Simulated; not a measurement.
Given:

Host crystal: rock-salt MgO, with a band gap (PBE, scalar-relativistic without spin-orbit coupling).

End structure of NH2 on the 1x1 (100) surface of rock-salt MgO (cut with top plane Mg + O), one in a 2x2 cell, started at the site 'bridge Mg-O (span 2.1 Å)':

```yaml
crystal:
  lattice:
    - [6.01553, 0.00000, 0.00000]
    - [0.00000, 6.01553, 0.00000]
    - [0.00000, 0.00000, 25.50000]
  atoms:
    - { symbol: Mg, position: [0.25000, 0.25000, 0.37584] }
    - { symbol: Mg, position: [0.25000, 0.75000, 0.37584] }
    - { symbol: Mg, position: [0.75000, 0.25000, 0.37584] }
    - { symbol: Mg, position: [0.75000, 0.75000, 0.37584] }
    - { symbol: O, position: [0.00000, 0.00000, 0.37390] }
    - { symbol: O, position: [0.00000, 0.50000, 0.37390] }
    - { symbol: O, position: [0.50000, 0.00000, 0.37390] }
    - { symbol: O, position: [0.50000, 0.50000, 0.37390] }
    - { symbol: Mg, position: [0.00000, 0.00000, 0.45809] }
    - { symbol: Mg, position: [0.00000, 0.50000, 0.45809] }
    - { symbol: Mg, position: [0.50000, 0.00000, 0.45809] }
    - { symbol: Mg, position: [0.50000, 0.50000, 0.45809] }
    - { symbol: O, position: [0.25000, 0.25000, 0.45846] }
    - { symbol: O, position: [0.25000, 0.75000, 0.45846] }
    - { symbol: O, position: [0.75000, 0.25000, 0.45846] }
    - { symbol: O, position: [0.75000, 0.75000, 0.45846] }
    - { symbol: Mg, position: [0.24826, 0.24835, 0.54107] }
    - { symbol: Mg, position: [0.24901, 0.75130, 0.54227] }
    - { symbol: Mg, position: [0.75121, 0.24905, 0.54228] }
    - { symbol: Mg, position: [0.75183, 0.75182, 0.54195] }
    - { symbol: O, position: [0.00063, 0.00072, 0.54199] }
    - { symbol: O, position: [0.00073, 0.49956, 0.54152] }
    - { symbol: O, position: [0.49946, 0.00078, 0.54153] }
    - { symbol: O, position: [0.49913, 0.49924, 0.54137] }
    - { symbol: Mg, position: [0.99765, 0.99740, 0.63030] }
    - { symbol: Mg, position: [0.99893, 0.50256, 0.62341] }
    - { symbol: Mg, position: [0.50257, 0.99890, 0.62340] }
    - { symbol: Mg, position: [0.50356, 0.50369, 0.62369] }
    - { symbol: O, position: [0.25416, 0.25431, 0.62686] }
    - { symbol: O, position: [0.25355, 0.74760, 0.62545] }
    - { symbol: O, position: [0.74742, 0.25365, 0.62546] }
    - { symbol: O, position: [0.74944, 0.74950, 0.62578] }
    - { symbol: N, position: [0.07918, 0.08340, 0.71033] }
    - { symbol: H, position: [0.22700, 0.04318, 0.72819] }
    - { symbol: H, position: [0.02962, 0.22942, 0.72771] }
```

Slab: 35 atoms, 6.4 Å thick at the start under the adsorbate (thin: gaps and levels are the slab's own); k 3x3x1, smearing 0.01 eV, dipole-corrected; single point; no symmetry held, on the structure that PBE left; spin-polarised, ending with about 1.0 μB a cell; orders that need a larger cell were not tried, no spin-orbit, no U, no dispersion correction. The program's check for a lower electronic state was not made. At the end it is bonded to Mg. In PBE it is, or lies within 0.03 eV of, the lowest of the starts that converged; the order may differ at this level.

A negative adsorption energy means that the adsorbate is more stable on the surface than in its reference.

### Question
What adsorption energy against NH3(g) − ½ H2(g) at the same level does r2SCAN, at the PBE geometry and the start's symmetry give?

### Answer
1.88 eV

### Question
What change of the step from the bottom to the top vacuum level, against the clean slab does r2SCAN, at the PBE geometry and the start's symmetry give?

### Answer
-0.77 eV
